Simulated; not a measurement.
Unnamed-code run on SnTe in a hypothetical zinc-blende structure (F-43m, 2 atoms in the cell; SnTe crystallises as rock salt at ambient conditions): self-consistent single point.

Level of theory: PBEsol, default PAW files made with PBE (plane waves; the unnamed code).

The change in words: lattice scaled by 0.98; basis.ecutwfc: 420 eV → 565 eV. Reference geometry:
```
SnTe
1.0
    0.00000     3.59309     3.59309
    3.59309     0.00000     3.59309
    3.59309     3.59309     0.00000
Sn Te
1 1
Direct
  0.00000   0.00000   0.00000
  0.75000   0.75000   0.75000
```

Reference input (self-consistent single point, DFT, PBEsol, plane waves, default PAW files made with PBE): basis.ecutwfc = 420 eV; kpoints.mp_grid.grid = 6 6 6; hamiltonian.xc = pbesol; hamiltonian.pseudopotentials = {kind: paw} (the program's default PAW files); scf.occupations.method = gaussian; scf.occupations.width = 0.1 eV. This run's input differs from it in these lines:

Unnamed-code input:
```diff
@@ -3,5 +3,5 @@
   lattice:
-    - [0.000000, 3.593089, 3.593089]
-    - [3.593089, 0.000000, 3.593089]
-    - [3.593089, 3.593089, 0.000000]
+    - [0.000000, 3.521227, 3.521227]
+    - [3.521227, 0.000000, 3.521227]
+    - [3.521227, 3.521227, 0.000000]
   atoms:
@@ -10,3 +10,3 @@
 basis:
-  ecutwfc: 420.0
+  ecutwfc: 565.0
 kpoints:
```

Log, with long lists cut:

```
SCF iter   1: F=—  HF=-12851.137106 eV  |F-HF|=—  |Δ(HF+E_count)|=         —  Δρ=2.19e-3  dr2=4.99e-3  ethr=1.77e-3  ⟨swp⟩=6.4  Hψ=1612  notcnv=0
all-band conjugate gradients solve this SCF's bands
preconditioner: auto → none
SCF iter   2: F=—  HF=-12851.134712 eV  |F-HF|=—  |Δ(HF+E_count)|=   2.39e-3  Δρ=9.40e-4  dr2=8.18e-4  ethr=1.66e-5  ⟨swp⟩=2.2  Hψ=580  notcnv=0
SCF iter   3: F=—  HF=-12851.134519 eV  |F-HF|=—  |Δ(HF+E_count)|=   1.93e-4  Δρ=4.62e-4  dr2=1.19e-4  ethr=2.73e-6  ⟨swp⟩=2.0  Hψ=528  notcnv=0
SCF iter   4: F=—  HF=-12851.134561 eV  |F-HF|=—  |Δ(HF+E_count)|=   4.18e-5  Δρ=1.45e-4  dr2=1.27e-5  ethr=3.98e-7  ⟨swp⟩=2.9  Hψ=539  notcnv=0
SCF iter   5: F=—  HF=-12851.134576 eV  |F-HF|=—  |Δ(HF+E_count)|=   1.54e-5  Δρ=4.35e-5  dr2=9.64e-7  ethr=4.22e-8  ⟨swp⟩=2.0  Hψ=373  notcnv=0
SCF iter   6: F=-12851.134577 eV  HF=-12851.134577 eV  |F-HF|=2.31e-8  |Δ(HF+E_count)|=   8.37e-7  Δρ=4.04e-6  dr2=1.06e-8  ethr=3.33e-10  ⟨swp⟩=5.1  Hψ=1647  notcnv=0
SCF 1 converged in 6 iterations: F = -12851.134577 eV  dr2 = 1.06e-8
Free energy (F): -12851.134577 eV
Internal energy: -12851.131457 eV  (E = F + TS)
E sigma→0 (E₀):  -12851.133017 eV
Entropy (-TS):   -0.003120 eV (-1.560 meV/atom)
Fermi energy:    5.609499 eV
--- Forces (eV/Å), atoms counted from 1 ---
  atom   1  Sn     0.00000000    -0.00000000     0.00000000
  atom   2  Te    -0.00000000    -0.00000000     0.00000000
--- Stress (GPa, compression-positive) ---
        0.477996      -0.000000      -0.000000
        0.000000       0.477996       0.000000
       -0.000000       0.000000       0.477996
  P = ⅓ Tr σ = 0.4780 GPa (4.780 kbar)
  The stress holds the Pulay correction. Without it, at fixed plane waves, as pw.x and ABINIT print it: P = 0.4761 GPa
```

The run converged in 6 iterations. Against the reference run the free energy goes down by 6.2 meV/atom and the pressure goes from -1.04 to 0.48 GPa.

The starting cell comes from a database of computed structures (which also holds hypothetical and non-ambient phases and stackings), without a prior relaxation at this level. Its lattice was rescaled by up to half a per cent. For this run, on top of that: lattice scaled by 0.98. The unnamed code's pressure includes its estimate of the finite-basis (Pulay) stress. The run gives no clean gap (levels at the Fermi energy touch, overlap or are partly filled at this smearing), which alone does not show that the compound is a metal.
